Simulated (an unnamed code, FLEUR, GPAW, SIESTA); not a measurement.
## Code comparison for BaNiF₆ (R-3m, 8 atoms in the cell)

Self-consistent single point.

```
BaNiF6
1.0
    3.58404     2.06925     2.27840
   -3.58404     2.06925     2.27840
    0.00000    -4.13850     2.27840
Ba Ni F
1 1 6
Direct
  0.50000   0.50000   0.50000
  0.00000   0.00000   0.00000
  0.73484   0.73484   0.07365
  0.26516   0.26516   0.92635
  0.07365   0.73484   0.73484
  0.92635   0.26516   0.26516
  0.73484   0.07365   0.73484
  0.26516   0.92635   0.26516
```

Shared settings, as the unnamed code writes them: kpoints.mp_grid.grid = 1 1 1; scf.occupations.method = fermi_dirac; scf.occupations.width = 0.05 eV. Potentials and cutoffs stand in the table. One k-point is far from converged here: in the unnamed code, a 4 4 4 mesh turns the force on the first F atom from (0, -0.165, 0.250) to (0, -0.330, -0.243) eV/Å. The table compares the programs at one k-point and doesn't give the crystal's converged forces.

| code | model | largest force (eV/Å) | cutoff |
|---|---|---|---|
| FLEUR | LDA (Perdew-Zunger), all-electron FLAPW (FLEUR), scalar-relativistic valence | 0.281 | Kmax 4.8 1/bohr |
| GPAW | LDA (Perdew-Wang 92), GPAW PAW datasets LDA (gpaw-data 1.0.1) | 0.321 | 950 eV |
| SIESTA | LDA PW92, numerical atomic orbitals DZP, PseudoDojo LDA standard norm-conserving potentials (rewritten from UPF to PSML) | 0.480 | grid 400 Ry |
| unnamed code | LDA (PW92), PAW files made with PBE | 0.299 | 420 eV |

On the unnamed code's run: spin polarisation is off, so a magnetic state, if there is one, cannot be reached.

The spread over the programs that give each value: largest force within 0.199 eV/Å.

SIESTA uses small atom-centred bases, whose incompleteness enters pressures, forces and empty levels differently from a plane-wave cutoff. FLEUR treats all electrons, but the usual bases taken here (sphere radii, linearisation, local orbitals, empty states) were not tested for convergence, so the values are no reference for the others. In the force vectors, FLEUR (by 0.176) and SIESTA (by 0.366) lie more than 0.08 eV/Å from the median of the plane-wave programs.

On the base mesh (4 4 4) the same programs gave: the unnamed code pressure 0.13 GPa; SIESTA pressure 2.59 GPa.

The starting cell comes from a database of computed structures (which also holds hypothetical and non-ambient phases and stackings), without a prior relaxation at this level. Its lattice was rescaled by a random factor within 2.5 % of one.

Left out of this page: CP2K (on another mesh).

Keys are those of the unnamed code.
